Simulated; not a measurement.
## O on the 1x1 (0001) surface of hcp Ti, one in a 2x1 cell, started at the site 'bridge Ti-Ti (span 2.9 Å)'

Calculation: PBE (plane waves to 420 eV, PAW).

Set-up: 9 atoms, 6.8 Å thick at the start under the adsorbate (thin: gaps and levels are the slab's own); mesh 6x12x1; 0.1 eV smearing; dipole correction on; 4 atoms held, the rest relaxed; start symmetry kept, larger cells not searched; no spin, no spin-orbit, no U, no dispersion correction. At the end it is bonded to 3 Ti. In PBE it is, or lies within 0.03 eV of, the lowest of the starts that converged.

```
Item                                                                                                                                             Result
--------------------------------------------------------------------------------------  ---------------------------------------------------------------
adsorption energy against ½ O2(g)                                                                                                              -5.72 eV
work function of the top face                                                                                                                   4.49 eV
change of the work function                                                                                                                    0.098 eV
change of the step from the bottom to the top vacuum level, against the clean slab                                                              0.10 eV
energy released by relaxation                                                                                                                   3.39 eV
height of the binding atom over the mean of the host atoms within 0.3 Å of the top one                                                          0.985 Å
nearest host atoms of the binding atom                                                                         Ti at 1.92 Å, Ti at 1.93 Å, Ti at 1.93 Å
largest move of a host atom                                                                                                                      0.24 Å
note                                                                                    in the relaxation the adsorbate left its starting site by 1.0 Å
cost                                                                                                                     around 10 core-minutes (rough)
```

A negative adsorption energy means that the adsorbate is more stable on the surface than in its reference.
